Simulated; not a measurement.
Starting structure for a constructed model of the (111)B surface of zinc-blende BN, N-terminated, 2x2 Al adatom at T4 (bottom of the slab: 3 H on 4 bottom sites).

```yaml
crystal:
  lattice:
    - [5.12629, 0.00000, 0.00000]
    - [-2.56315, 4.43950, 0.00000]
    - [0.00000, 0.00000, 28.00000]
  atoms:
    - { symbol: B, position: [0.33333, 0.16667, 0.33373] }
    - { symbol: B, position: [0.83333, 0.16667, 0.33373] }
    - { symbol: B, position: [0.33333, 0.66667, 0.33373] }
    - { symbol: B, position: [0.83333, 0.66667, 0.33373] }
    - { symbol: N, position: [0.16667, 0.33333, 0.35241] }
    - { symbol: N, position: [0.66667, 0.33333, 0.35241] }
    - { symbol: N, position: [0.16667, 0.83333, 0.35241] }
    - { symbol: N, position: [0.66667, 0.83333, 0.35241] }
    - { symbol: B, position: [0.16667, 0.33333, 0.40847] }
    - { symbol: B, position: [0.66667, 0.33333, 0.40847] }
    - { symbol: B, position: [0.16667, 0.83333, 0.40847] }
    - { symbol: B, position: [0.66667, 0.83333, 0.40847] }
    - { symbol: N, position: [0.00000, 0.00000, 0.42716] }
    - { symbol: N, position: [0.50000, 0.00000, 0.42716] }
    - { symbol: N, position: [0.00000, 0.50000, 0.42716] }
    - { symbol: N, position: [0.50000, 0.50000, 0.42716] }
    - { symbol: B, position: [0.00000, 0.00000, 0.48321] }
    - { symbol: B, position: [0.50000, 0.00000, 0.48321] }
    - { symbol: B, position: [0.00000, 0.50000, 0.48321] }
    - { symbol: B, position: [0.50000, 0.50000, 0.48321] }
    - { symbol: N, position: [0.33333, 0.16667, 0.50190] }
    - { symbol: N, position: [0.83333, 0.16667, 0.50190] }
    - { symbol: N, position: [0.33333, 0.66667, 0.50190] }
    - { symbol: N, position: [0.83333, 0.66667, 0.50190] }
    - { symbol: B, position: [0.33333, 0.16667, 0.55796] }
    - { symbol: B, position: [0.83333, 0.16667, 0.55796] }
    - { symbol: B, position: [0.33333, 0.66667, 0.55796] }
    - { symbol: B, position: [0.83333, 0.66667, 0.55796] }
    - { symbol: N, position: [0.16667, 0.33333, 0.57664] }
    - { symbol: N, position: [0.66667, 0.33333, 0.57664] }
    - { symbol: N, position: [0.16667, 0.83333, 0.57664] }
    - { symbol: N, position: [0.66667, 0.83333, 0.57664] }
    - { symbol: B, position: [0.16667, 0.33333, 0.63270] }
    - { symbol: B, position: [0.66667, 0.33333, 0.63270] }
    - { symbol: B, position: [0.16667, 0.83333, 0.63270] }
    - { symbol: B, position: [0.66667, 0.83333, 0.63270] }
    - { symbol: N, position: [0.00000, 0.00000, 0.65139] }
    - { symbol: N, position: [0.50000, 0.00000, 0.65139] }
    - { symbol: N, position: [0.00000, 0.50000, 0.65139] }
    - { symbol: N, position: [0.50000, 0.50000, 0.65139] }
    - { symbol: H, position: [0.33333, 0.16667, 0.29051] }
    - { symbol: H, position: [0.83333, 0.16667, 0.29051] }
    - { symbol: H, position: [0.33333, 0.66667, 0.29051] }
    - { symbol: Al, position: [0.16667, 0.83333, 0.70949] }
```

These are PBE (plane waves to 420 eV, PAW) values and carry that method's errors.

Model: 44-atom slab, 11.7 Å thick at the start with caps and adatoms (thin: gaps and levels are the slab's own), 5x5x1 mesh, Fermi-Dirac 0.025 eV, dipole correction, 8 atoms held, the rest relaxed; start symmetry kept, larger cells not searched; no spin, no spin-orbit, no U. Held atoms (counted from 1): 9, 10, 11, 12, 13, 14, 15, 16.

Question: Which atoms move most when this structure relaxes, how far, and what energy is gained?

Answer: the energy falls by 2.50 eV. It is one candidate, not shown to be the stable structure of the face. Moves over a fifth of the largest (Å, atoms counted from 1):

| atom | Δx | Δy | Δz |
|---|---|---|---|
| Al44 | 0.00 | 0.00 | -0.32 |
| B4 | 0.00 | 0.00 | 0.30 |
| B35 | 0.00 | 0.00 | -0.15 |
| B33 | 0.03 | 0.01 | 0.13 |
| B34 | -0.03 | 0.01 | 0.13 |
| B36 | 0.00 | -0.03 | 0.13 |
| N31 | 0.00 | 0.00 | -0.07 |

Path of the relaxation:

```json
[
 {"step": "1", "E − E_final (eV)": "2.503"},
 {"step": "2", "E − E_final (eV)": "0.826"},
 {"step": "3", "E − E_final (eV)": "0.047"},
 {"step": "4", "E − E_final (eV)": "0.004"},
 {"step": "5", "E − E_final (eV)": "0.000"},
 {"step": "6", "E − E_final (eV)": "0.000"}
]
```
